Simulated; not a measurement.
Stackings of HgSe, each relaxed in full; most need not occur in nature. Hexagonality is the share of layers with hexagonal neighbours. Left out are stackings that lost their coordination; one stacking stands for each hexagonality.

Levels used, each named beside its values: PBE (plane waves to 420 eV, PAW); HSE06 (plane waves to 420 eV, PAW). Geometries and values that name no level are of the first. Spin–orbit coupling is left out; with elements this heavy it can move edges by tenths of an eV. HSE06 ran on meshes of its own (6×6×6, 6×6×1); its edges and gaps are taken over the mesh and over extra points off it, mostly where PBE has its edges.

```json
[
 {"polytype (h, c layers)": "3C (c)", "hexagonality (%)": "0", "energy over the cubic stacking (meV/atom)": "0.0"},
 {"polytype (h, c layers)": "8H (hcccccch)", "hexagonality (%)": "25.00", "energy over the cubic stacking (meV/atom)": "1.5"},
 {"polytype (h, c layers)": "7H (hcccchc)", "hexagonality (%)": "28.60", "energy over the cubic stacking (meV/atom)": "1.7"},
 {"polytype (h, c layers)": "18R (hcccch)", "hexagonality (%)": "33.30", "energy over the cubic stacking (meV/atom)": "2.0"},
 {"polytype (h, c layers)": "15R (hcchc)", "hexagonality (%)": "40.00", "energy over the cubic stacking (meV/atom)": "2.4"},
 {"polytype (h, c layers)": "12R (hcch)", "hexagonality (%)": "50.00", "energy over the cubic stacking (meV/atom)": "2.9"},
 {"polytype (h, c layers)": "7H (hcchhch)", "hexagonality (%)": "57.10", "energy over the cubic stacking (meV/atom)": "withheld"},
 {"polytype (h, c layers)": "6H (hchhhc)", "hexagonality (%)": "66.70", "energy over the cubic stacking (meV/atom)": "3.9"}
]
```

Q: Fit y = a + b x to the rows shown by least squares, with x the second column and y the third, and predict the withheld row.

A: The fit gives a = 0.03 and b = 0.0582, with a root-mean-square miss of 0.03 on the rows shown. At x = 57.10 it predicts 3.4; the run gives 3.4, a miss of 0.0.
